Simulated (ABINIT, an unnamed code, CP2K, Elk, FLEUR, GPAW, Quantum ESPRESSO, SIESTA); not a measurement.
Code comparison for BaZrO3 (Pm-3m, 5 atoms in the cell)

Self-consistent single point.

```yaml
crystal:
  lattice:
    - [4.21239, 0.00000, 0.00000]
    - [0.00000, 4.21239, 0.00000]
    - [0.00000, 0.00000, 4.21239]
  atoms:
    - { symbol: Ba, position: [0.00000, 0.00000, 0.00000] }
    - { symbol: Zr, position: [0.50000, 0.50000, 0.50000] }
    - { symbol: O, position: [0.50000, 0.00000, 0.50000] }
    - { symbol: O, position: [0.00000, 0.50000, 0.50000] }
    - { symbol: O, position: [0.50000, 0.50000, 0.00000] }
```

All programs got the same cell, k-point mesh and kind of occupations (in the unnamed code's words: kpoints.mp_grid.grid = 8 8 8; scf.occupations.method = fermi_dirac; scf.occupations.width = 0.05 eV); potentials, basis and cutoffs are each program's usual ones.

```json
[
 {"code": "Quantum ESPRESSO", "model": "PBEsol, PseudoDojo standard norm-conserving (PBESOL) pseudopotentials", "pressure (GPa)": "-3.75", "gap on the mesh (eV)": "3.130", "k-points": "35", "cutoff": "85 Ry"},
 {"code": "unnamed code", "model": "PBEsol, PAW files made with PBE", "pressure (GPa)": "-3.83", "gap on the mesh (eV)": "3.131", "k-points": "35", "cutoff": "default"},
 {"code": "FLEUR", "model": "PBEsol, all-electron FLAPW (FLEUR), scalar-relativistic valence", "pressure (GPa)": "–", "gap on the mesh (eV)": "3.138", "k-points": "35", "cutoff": "Kmax 4.6 1/bohr"},
 {"code": "GPAW", "model": "PBEsol, GPAW PAW datasets PBEsol (made by gpaw-setup)", "pressure (GPa)": "–", "gap on the mesh (eV)": "3.084", "k-points": "35", "cutoff": "950 eV"},
 {"code": "CP2K", "model": "PBEsol, GPW, DZVP-MOLOPT-SR-GTH basis, GTH-PBE potentials (GTH_POTENTIALS)", "pressure (GPa)": "-1.89", "gap on the mesh (eV)": "2.994", "k-points": "260", "cutoff": "grid 500 Ry"},
 {"code": "SIESTA", "model": "GGA PBEsol, numerical atomic orbitals DZP, PseudoDojo PBEsol standard norm-conserving potentials (rewritten from UPF to PSML)", "pressure (GPa)": "0.75", "gap on the mesh (eV)": "3.045", "k-points": "296", "cutoff": "grid 300 Ry"},
 {"code": "Elk", "model": "PBEsol, all-electron FP-LAPW, Elk's shipped species files, default APW+lo basis", "pressure (GPa)": "–", "gap on the mesh (eV)": "3.111", "k-points": "35", "cutoff": "rgkmax 7"},
 {"code": "ABINIT", "model": "PBEsol, norm-conserving pseudopotentials (PseudoDojo nc-sr-04 PBEsol standard)", "pressure (GPa)": "-3.76", "gap on the mesh (eV)": "3.130", "k-points": "35", "cutoff": "1143 eV"}
]
```

A dash marks a value that a program does not give, or that is left out as unsure.

Gaps are read on the mesh.

The spread over the programs that give each value: pressure within 4.58 GPa; gap on the mesh within 0.144 eV.

The starting cell comes from a database of computed structures (which also holds hypothetical and non-ambient phases and stackings), without a prior relaxation at this level. On the unnamed code's run: In the base run, with a pressure of about -4 GPa the cell is away from its equilibrium volume at this level.

### Question
Why do the programs differ, and what cannot be compared?

### Answer
Differences of this kind can come from the potentials, where these differ, and from what each basis and cutoff leave unconverged. The zero of total energies and Fermi levels follows the potentials and each program's conventions, so they are not compared here. CP2K and SIESTA use small atom-centred bases, whose incompleteness enters pressures, forces and empty levels differently from a plane-wave cutoff. FLEUR and Elk treat all electrons, but the usual bases taken here (sphere radii, linearisation, local orbitals, empty states) were not tested for convergence, so the values are no reference for the others. The unnamed code's pressure is given at a fixed set of plane waves, as the other plane-wave codes print theirs; with its correction for the finite basis it is -3.51 GPa (the shift of 0.31 GPa shows how far the cutoff is from converged). The pressure of GPAW is left out: its cutoff lies under the one at which its stress was checked. The programs reduce the same mesh by symmetry to different extents, which changes the work and not the result. In the pressure, CP2K (by 1.87) and SIESTA (by 4.51) lie more than 1 GPa from the median of the plane-wave programs. In the gap, CP2K (by 0.136) lies more than 0.12 eV from the median of the plane-wave programs.

The unnamed code is a first-principles code.

Keys are those of the unnamed code.
